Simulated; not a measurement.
## Defect calculation: Zr_Nb in metastable rock-salt NbN

These are PBE, PAW (plane waves to 420 eV) values and carry that method's errors. Set-up: 64-site cell; 4×4×4 shifted k-points; start: the Nb site; energies good to tenths of an eV; the relaxation kept the symmetry of the starting site.

Neighbours after relaxation, in Å: of the Zr atom: N 2.23, N 2.23, N 2.23, N 2.23, N 2.23, N 2.23.

Formation energies E_f are those of the neutral cell. Chemical conditions: N-rich (Δμ(Nb) = -1.91 eV, Δμ(Zr) = -3.46 eV, bounded by rock-salt ZrN; only phases computed here count, gases as isolated molecules at 0 K); Nb-rich (Δμ(Nb) = 0.00 eV, Δμ(Zr) = -1.55 eV, bounded by rock-salt ZrN; only phases computed here count, gases as isolated molecules at 0 K). Reference phases: Nb: bcc Nb, Zr: hcp Zr.

```csv
charge,moment (μB),point group,largest move off a lattice site (Å),"E_f, N-rich (eV)","E_f, Nb-rich (eV)"
0,not spin-polarised,Oh,0.02,0.06,0.06
```

Point groups are those of the whole cell at tolerances of 0.03 and 0.1 Å ("near" where only the looser one holds); none is given for unsettled states.

All states together cost roughly 3 core-minutes.
